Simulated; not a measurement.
(12,3) carbon nanotube.

The numbers are results of PBE (plane waves to 420 eV, PAW), not measurements. Mesh 1×1×12. No spin polarisation. One-dimensional cell, images about 11 Å apart. An idealised model, rolled from the flat sheet. It keeps the symmetry and period of its start, so it need not be a minimum against all distortions. Buckling under compression is shut out by symmetry and the short period.

- period along the axis (84 atoms) = 6.525 Å
- mean diameter = 10.84 Å
- energy over the flat sheet = +68 meV/atom
- PBE gap = small, its size not resolved here (n − m = 9 is a multiple of 3, so zone folding alone gives a metal, but curvature opens a small gap in a chiral tube)
- work function (PBE) = 4.30 eV
- axial stiffness dF/dε = 1130 nN
